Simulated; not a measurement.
Consider Ge2Sb2Te5 (space group P-3m1, No. 164; a = 4.223 Å, c = 16.871 Å).

Method: PBEsol, no spin-orbit coupling.

One change was made to it. Results:

```
quantity                             base       after
-----------------------------  ----------  ----------
band gap                          0.14 eV        zero
shortest interatomic distance     2.948 Å     2.696 Å
density                        6.54 g/cm³  8.66 g/cm³
```

### Question
Name the change that was made.
(A) pressure 9 GPa
(B) pressure 22.5 GPa
(C) pressure −1 GPa

### Answer
B, pressure 22.5 GPa. For comparison, the shortest interatomic distance in the other runs: pressure 9 GPa gives 2.819 Å; pressure −1 GPa gives 2.966 Å.

The mesh was chosen for an insulator and is coarse for the gapless case. With Sb and Te present, leaving out spin-orbit coupling can change the band edges. Load acts through the strain it causes; cell and atoms are relaxed under it. Stability against distortions was not tested. No other phases were tried under pressure. All final runs are without spin polarisation. A zero or small gap of Ge2Sb2Te5 can be the functional's error rather than a property of the material.
